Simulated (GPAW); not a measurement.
A self-consistent single point of Ba (Im-3m, 1 atom in the cell) with GPAW.

Method of the run: PBE, GPAW PAW datasets PBE (gpaw-data 1.0.1) (plane waves; GPAW).

The change in words: lattice scaled by 0.98. Reference geometry:
```
Ba
1.0
   -2.55995     2.55995     2.55995
    2.55995    -2.55995     2.55995
    2.55995     2.55995    -2.55995
Ba
1
Direct
  0.00000   0.00000   0.00000
```

Reference input (self-consistent single point, DFT PBE, plane waves, GPAW PAW datasets PBE (gpaw-data 1.0.1)): mode = pw; ecut = 550 eV; xc = PBE; kpts = 12 12 12; mesh shift (steps) = 0 0 0; occupations.name = fermi-dirac; occupations.width = 0.05 eV; nbands = -7; convergence.density = 1e-05 e/electron; symmetry.symmorphic = false; symmetry.tolerance = 0.0005; maxiter = 120. This run's input differs from it in these lines:

```diff
@@ -5,5 +5,5 @@
 atoms = Atoms(['Ba'],
-              cell=[[-2.559949, 2.559949, 2.559949],
-                    [2.559949, -2.559949, 2.559949],
-                    [2.559949, 2.559949, -2.559949]],
+              cell=[[-2.508750, 2.508750, 2.508750],
+                    [2.508750, -2.508750, 2.508750],
+                    [2.508750, 2.508750, -2.508750]],
               positions=[[0.000000, 0.000000, 0.000000]],
```

Output (repeated stretches shortened):

```
     iter     time        total  log10-change:
                         energy   eigst   dens
iter:   1 --:--:--    -1.851559
iter:   2 --:--:--    -2.030124   -0.99  -1.18
iter:   3 --:--:--    -1.945549   -1.97  -1.21
iter:   4 --:--:--    -1.872912   -2.17  -1.38
iter:   5 --:--:--    -1.872729   -3.83  -2.08
iter:   6 --:--:--    -1.872221c  -4.13  -2.14
iter:   7 --:--:--    -1.871650c  -4.50  -2.30
iter:   8 --:--:--    -1.871643c  -6.21  -3.49
iter:   9 --:--:--    -1.871643c  -6.47  -3.48
iter:  10 --:--:--    -1.871642c  -7.72c -4.06
iter:  11 --:--:--    -1.871642c  -8.97c -4.53
iter:  12 --:--:--    -1.871642c  -9.21c -4.54
iter:  13 --:--:--    -1.871642c  -8.43c -4.47
iter:  14 --:--:--    -1.871642c  -9.15c -4.57
iter:  15 --:--:--    -1.871642c  -9.39c -5.07c
Converged after 15 iterations.

Dipole moment: (-0.000000, 0.000000, -0.000000) |e|*Ang

Energy contributions relative to reference atoms: (reference = -221277.842511)

Kinetic:         +0.431341
Potential:       +1.469194
External:        +0.000000
XC:              -3.725355
Entropy (-ST):   -0.010409
Local:           -0.041618
SIC:             +0.000000
--------------------------
Free energy:     -1.876847
Extrapolated:    -1.871642

Showing only first 2 kpts
 Kpt  Band  Eigenvalues  Occupancy
  0     3     -8.83813    2.00000
  0     4      2.26663    2.00000
  0     5      6.83816    0.00000
  0     6      6.83816    0.00000

  1     3     -8.83833    2.00000
  1     4      2.39598    2.00000
  1     5      6.73061    0.00000
  1     6      6.77975    0.00000

Fermi level: 5.00751

No gap
No difference between direct/indirect transitions
Energy (eV): -1.871642

Forces in eV/Ang:
  0 Ba    0.00000    0.00000    0.00000

Stress tensor:
    -0.000367     0.000000     0.000000
     0.000000    -0.000367     0.000000
     0.000000     0.000000    -0.000367
Stress (GPa, Voigt): [-0.0587 -0.0587 -0.0587  0.      0.      0.    ]
```

The run converged in 15 iterations. GPAW prints stress with tension positive. Against the reference run the free energy goes down by 4.7 meV/atom and the pressure goes from -0.43 to 0.06 GPa.

The starting cell has typed, rounded lattice constants, without a prior relaxation at this level. Its lattice was rescaled by a random factor within 2.5 % of one. For this run, on top of that: lattice scaled by 0.98.
